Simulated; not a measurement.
```
CELL_PARAMETERS angstrom
      8.01029     0.00000     0.00000
      0.00000     4.00514     0.00000
      0.00000     0.00000    32.79883
ATOMIC_POSITIONS crystal
  Cl 0.25000 0.00000 0.01791
  Te 0.75000 0.00000 0.00308
  Be 0.25000 0.50000 0.04875
  Be 0.75000 0.50000 0.04393
  Te 0.99663 0.50000 0.08930
  Te 0.50337 0.50000 0.08930
  Be 0.99922 0.00000 0.13229
  Be 0.50078 0.00000 0.13229
  Te 0.25000 0.00000 0.17546
  Te 0.75000 0.00000 0.17565
  Be 0.25000 0.50000 0.21862
  Be 0.75000 0.50000 0.21853
  Te 0.99917 0.50000 0.26184
  Te 0.50083 0.50000 0.26184
  Be 0.99885 0.00000 0.30487
  Be 0.50115 0.00000 0.30487
  Te 0.25000 0.00000 0.34729
  Te 0.75000 0.00000 0.34902
  Be 0.25000 0.50000 0.38991
  Be 0.75000 0.50000 0.39242
  Te 0.00621 0.50000 0.43446
  Te 0.49379 0.50000 0.43446
  Be 0.00085 0.00000 0.47701
  Be 0.49915 0.00000 0.47701
  Cl 0.25000 0.00000 0.51344
  Te 0.75000 0.00000 0.51812
  Cu 0.25000 0.50000 0.56280
  Cu 0.75000 0.50000 0.56251
  Cl 0.01151 0.50000 0.60214
  Cl 0.48849 0.50000 0.60214
  Cu 0.00597 0.00000 0.64030
  Cu 0.49403 0.00000 0.64030
  Cl 0.25000 0.00000 0.68109
  Cl 0.75000 0.00000 0.67688
  Cu 0.25000 0.50000 0.71932
  Cu 0.75000 0.50000 0.71576
  Cl 0.99468 0.50000 0.75600
  Cl 0.50532 0.50000 0.75600
  Cu 0.96987 0.00000 0.79404
  Cu 0.53013 0.00000 0.79404
  Cl 0.25000 0.00000 0.82678
  Cl 0.75000 0.00000 0.83865
  Cu 0.25000 0.50000 0.86055
  Cu 0.75000 0.50000 0.89338
  Cl 0.02681 0.50000 0.90954
  Cl 0.47319 0.50000 0.90954
  Cu 0.91086 0.00000 0.93793
  Cu 0.58914 0.00000 0.93793
```

Computed with PBE (plane waves to 420 eV, PAW). Scalar-relativistic, without spin–orbit coupling; with elements this heavy it can move edges by tenths of an eV. Its k-point mesh 3×6×1, Fermi–Dirac width 0.01 eV.

Question: This cell holds two materials in layers. Name them, and give its gap.

Answer: A (001) superlattice of 6 double layers of BeTe and 6 of CuCl (both in the zinc blende type, though relaxation moved Cu atoms near one interface far off their ideal sites), in-plane lattice that of BeTe; at each interface one plane holds the two anions half and half, in a 2x1 pattern; the cell holds Cl12Te12Be12Cu12.
| Quantity | Result |
|---|---|
| PBE gap of the superlattice over the mesh and listed points off it | under 0.05 eV; the highest filled level at Γ is localized on a few atoms at an interface, mostly Te and Cu, and lies well above the CuCl-like levels below it |
